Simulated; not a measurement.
The reference is SnO (space group P4/nmm, No. 129; a = 3.770 Å, c = 4.560 Å; layered, stacked along the Cartesian z axis).

Calculations: PBEsol-D3(BJ)/PAW, scalar-relativistic without spin-orbit coupling.

Base values:

Lattice parameter a: 3.770 Å

One thing is altered: cell and atoms relaxed at a pressure of 1.5 GPa.

Q: How does this affect the lattice parameter a?

A: The lattice parameter a drops by 0.023 Å to 3.747 Å.

Load acts through the strain it causes; cell and atoms are relaxed under it. Whether these cells are dynamically stable was not tested. The final runs are not spin-polarised.
